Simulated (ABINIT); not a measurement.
# A short convergence ladder for Pt3Ti (P4mm, 4 atoms in the cell)

```xyz
4
Lattice="3.9396 0.0000 0.0000 0.0000 3.9396 0.0000 0.0000 0.0000 3.9396" Properties=species:S:1:pos:R:3 pbc="T T T"
Ti     0.0000     0.0000     0.0500
Pt     0.0000     1.9698     1.9698
Pt     1.9698     0.0000     1.9698
Pt     1.9698     1.9698     0.0000
```

Base method: PBE, PAW (JTH v2.0 PBE PAW) (plane waves; ABINIT).

Base settings: pseudos = [Ti.GGA_PBE-JTH.xml, Pt.GGA_PBE-JTH.xml]; ecut = 60 Ry; pawecutdg = 120 Ry; occopt = 7; tsmear = 0.00367493 Ha; ngkpt = 4 4 4; nshiftk = 1; shiftk = 0 0 0; potentials = JTH v2.0 PBE PAW; nband = 28.

The count of work is k-points × plane waves × bands × iterations; it is no time. Core times come from one kind of shared machine, to one figure; runs under 30 s give none.

**The k-point mesh**

The second cell is the first with its lattice scaled by 0.98.

Only quantities that move along the ladder and can be compared are tabulated.

These are the values that this program gave, and no reference: the one-centre exchange-correlation terms come from a truncated expansion.

```tsv
ngkpt	free energy less the last step's (meV/atom)	energy of the compressed cell less the first (meV/atom)	pressure (GPa)	largest difference of a force vector from the last step's (eV/Å)	count of work / last	core time / last (rough)
2 2 2	225.28	64.40	3.15	0.073	0.12	0.3
3 3 3	31.30	67.05	3.56	0.012	0.20	0.3
4 4 4	-2.81	55.38	1.58	0.034	0.54	0.7
6 6 6	0.00	56.62	1.83	0.000	1.0	1
```

Coarsest ngkpt that holds the energy of the compressed cell less the first within 2 meV/atom: not settled: the last two steps still differ by 1.2 meV/atom, over half the tolerance, so the ladder does not show it.

Coarsest ngkpt that holds the forces within 0.02 eV/Å: not settled: the last two steps still differ by 0.034 eV/Å, over half the tolerance, so the ladder does not show it.

Coarsest ngkpt that holds the pressure within 1 GPa of the last step, with all finer ones: 4 4 4; the step before is off by 1.7 GPa.

On the base run: the starting cell has typed, rounded lattice constants, without a prior relaxation at this level. Its lattice was rescaled by up to half a per cent. One atom was moved a little off its site on purpose. Spin polarisation is off. Without a gap this mesh is coarse (it stands for a supercell whose shortest vector is 16 Å).
